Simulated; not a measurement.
The parent structure is CsPbCl$_{3}$ in the cubic perovskite structure (space group Pm-3m, No. 221; a = 5.7356 Å). Axes: x, y, z lie along the cube axes.

It is then changed as follows: strain tensor (xx, yy, zz, yz, xz, xy) = (−0.97, −0.41, −1.55, +0.35, −1.01, −0.22) %; the atoms relax in the strained cell.

Levels (PAW): PBE (420 eV, scalar-relativistic without spin-orbit coupling); HSE06 (420 eV, scalar-relativistic without spin-orbit coupling).

The geometry is relaxed with PBE.

| Item | Value |
|---|---|
| PBE lowest conduction level above the VBM at special points | R 2.06 eV; U 2.59 eV; T 2.60 eV; Γ 3.53 eV |

**Question.** What does HSE06 give at this geometry for the lowest conduction level above the VBM at special points?

**Answer.** The lowest conduction level above the VBM at special points goes from R 2.06 eV; U 2.59 eV; T 2.60 eV; Γ 3.53 eV to R 2.75 eV; U 3.32 eV; T 3.32 eV; Γ 4.28 eV.

Single points use the geometry relaxed with PBE. HSE06 was sampled on its mesh, a few special points and the semilocal edge points, so its gap is an upper bound. The levels and masses belong to the bands next to the band gap. Stability against distortions was not tested. Many cubic perovskites are stable only at high temperature; tilts and polar distortions were not tested. This is not the structure that CsPbCl3 has at room temperature and ambient pressure. Labels are those of the standard path for the cell's own space group.
